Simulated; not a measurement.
**SrZrO3, response to strain**

Base system: SrZrO₃ (space group P4mm, No. 99; a = 4.111 Å, c = 4.192 Å; a cell from a computed database, its experimental status unchecked). Axes: x, y, z lie along a, b, c of the conventional cell.

Strains are applied to the cell and any free atomic positions relax; under biaxial strain the out-of-plane vector relaxes too; under stress the whole cell relaxes.

Levels (PAW): PBEsol (420 eV, no SOC); HSE06 (420 eV, no spin-orbit coupling).

Band gaps by level, all at the geometries relaxed with PBEsol:

| case | PBEsol | HSE06 |
|---|---|---|
| base | 3.35 eV | 4.96 eV |
| biaxial strain +0.44 %, plane normal [001], relaxed out of plane | 3.31 eV | 4.91 eV |
| isotropic strain +2.91 % | 3.14 eV | 4.71 eV |
| uniaxial stress, 1 GPa compression along z | 3.33 eV | 4.94 eV |
| strain tensor (xx, yy, zz, yz, xz, xy) = (−0.15, +1.65, +0.17, +0.95, +0.45, +0.54) % | 3.36 eV | 4.96 eV |

Single points use the geometry relaxed with PBEsol. The hybrid gap comes from the SCF mesh plus the semilocal run's edge points and a few special points and is an upper bound. Stability under load was not tested beyond the relaxation.
